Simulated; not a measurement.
P2O5 (Fdd2, No. 43)

Method: PBE (plane waves, PAW).

Run with plane-wave cutoff 500 eV, scalar-relativistic PAW data made under PBE.

Cell (relaxed at this level):

```xyz
14
Lattice="0.0000 8.3215 2.8489 4.0592 0.0000 2.8489 4.0592 8.3215 0.0000" Properties=species:S:1:pos:R:3 pbc="T T T"
P      3.4434     9.5946     2.2716
P      4.6751     7.0485     2.2716
P      2.6455     5.4338     3.6960
P      5.4730    11.2093     3.6960
O      2.6853     9.3138     3.4857
O      5.4332     7.3293     3.4857
O      7.4628    13.4745     4.9101
O      4.7149    11.4901     4.9101
O      6.0889    12.4823     2.9316
O      4.0592     8.3215     1.5072
O      4.7368    10.5429     2.4459
O      3.3817     6.1002     2.4459
O      5.4113    14.7037     3.8704
O      6.7664    10.2610     3.8704
```

```
Quantity                             Value
---------------------------  -------------
equilibrium volume per atom  13.75 Å³/atom
```

Note: the volume lies 10 % above that of the published cell.
